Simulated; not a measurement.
DFT, PBE, plane waves, the program's default PAW files, spin-polarised: Ni(111) slab of 5 layers, 2x2, atoms displaced (Ni20), unrelaxed, 20 atoms, spin-polarised from a ferromagnetic start (1 μB on Ni). Basis and mesh were picked for this test and aren't claimed converged.

```
Property                                                            Value
---------------------------------------  --------------------------------
cell                                     4.98, 4.98, 22.14 Å; 90, 90, 60°
distance to the nearest atom                               2.38 to 2.46 Å
task                                                         single point
k mesh                                                              6×6×1
hamiltonian.xc                                                        pbe
kind of files                                                         paw
scf.occupations.method                                        fermi_dirac
scf.occupations.width                                              0.1 eV
output.forces                                                        true
magnetization.spin_polarized                                         true
memory maximum (--max-ram)                                         200GiB
accuracy                                                 medium (default)
basis.precision                                            auto (default)
basis.xc_grid                                                 2 (default)
scf.eigensolver.kind                                       auto (default)
scf.convergence.dr2_threshold                             1e-07 (default)
scf.lower_state_search                                    light (default)
k-points after symmetry (for each spin)                                20
bands at the start                                                    228
electrons                                                             360
plane waves at Γ                                                     9295
cutoff (eV)                                                           420
FFT grid                                                        36×36×150
symmetry operations                                                     1
```

It runs on a single node (AMD EPYC (Zen 5), 96 cores on 1 socket, no SMT, 12 L3 cache groups; 94 cores' worth of CPU time may be used).

Each time is the median wall time of two to five repeats, run one at a time on the otherwise empty machine; start-up is included. Processes are pinned to neighbouring cores unless said otherwise. The times hold for this build (release build for x86-64 with AVX-512, one process with threads). Scratch files lie in a memory file system.

All on 32 threads. The candidates, on 32 cores each, agree within 1.0 meV/atom in energy, 10 meV/Å in forces (largest component), 0.020 μB/atom in magnetization, 0.020 μB/atom in absolute magnetization:
A. scf.mixing.algorithm = auto (default), scf.mixing.preconditioner = local_kerker
B. scf.mixing.algorithm = auto (default), scf.mixing.preconditioner = auto (default)
C. scf.mixing.algorithm = broyden, scf.mixing.preconditioner = auto (default)
D. scf.mixing.algorithm = auto (default), scf.mixing.preconditioner = kerker
E. scf.mixing.algorithm = auto (default), scf.mixing.preconditioner = none

**Question.** Which of these settings finishes first?

**Answer.** B and C, at 18 s, level within 8 % or the scatter of repeats. At the other end D takes 3.0× as long.

```
candidate  wall time            repeats  SCF iterations
---------  ---------  -----------------  --------------
B               18 s  2 runs within 1 %              17
C               18 s  2 runs within 1 %              17
A               21 s  2 runs within 1 %              24
E               30 s  2 runs within 1 %              35
D               54 s  2 runs within 1 %              64
```

From the slowest to the fastest: The largest move is in band solves (diag): 42 s to 13 s. The band solves carry the change: the iterations make 860512 against 302903 applications of H to a band, at 0.049 against 0.043 ms of diag time each. What the program resolved moves too: family of the preconditioner from Kerker to LDOS. In the fastest run the program took: scf.mixing.algorithm MSR1, scf.mixing.preconditioner LDOS, scf.eigensolver.kind band_cg, --slots 32, --kpoint-pools 1.

Keys are those of the program.
